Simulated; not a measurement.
```
CELL_PARAMETERS angstrom
      4.07574     0.00000     0.00000
      0.00000     4.07574     0.00000
      2.03787    -2.03787     2.90335
ATOMIC_POSITIONS crystal
  Br 0.00000 0.00000 0.00000
  Ag 0.50000 0.50000 0.00000
```

No spin polarisation.

The values are results of DFT with r2SCAN, PAW potentials and a 500 eV plane-wave cutoff, no SOC, not measurements. Γ-centred 10×10×10 mesh, Fermi–Dirac width 0.05 eV.

**Question.** Predict the smallest direct gap and electron mass.

**Answer.** The smallest direct gap is 3.20 eV and the electron mass is 0.22 mₑ (at Γ).

The cells carry an imposed strain or load. Effective masses come from finite differences of ±0.01 Å⁻¹. Whether these cells are dynamically stable was not tested. The cell was made from AgBr in the rock salt structure (space group Fm-3m, No. 225) by this change: biaxial strain −0.36 %, plane normal [001], relaxed out of plane.
